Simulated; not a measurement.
A calculation on InF3 (R-3c, No. 167; structure not from a measured cell) returned lattice constant a 5.084 Å, lattice parameter c 14.563 Å, equilibrium volume per atom 13.58 Å³/atom.

**Question.** Which level of theory produced these numbers?
(A) PBEsol
(B) PBE-D3(BJ)
(C) r²SCAN+rVV10
(D) LDA

**Answer.** D, LDA

The others give: r²SCAN+rVV10 5.128 Å, 14.720 Å, 13.97 Å³/atom; PBE-D3(BJ) 5.340 Å, 14.720 Å, 15.15 Å³/atom; PBEsol 5.407 Å, 14.478 Å, 15.28 Å³/atom.

Unless a cell is named, each level is at its own relaxed cell (LDA 13.58, PBE-D3(BJ) 15.15, PBEsol 15.28, r²SCAN+rVV10 13.97 Å³/atom).

Caveats: the relaxation could not lower the start's symmetry, so the cell can be a saddle point above a distorted one (r²SCAN+rVV10, PBE-D3(BJ), PBEsol, LDA). The program's density-functional and Hartree–Fock values are scalar-relativistic unless marked +SOC, with PAW data made under PBE.
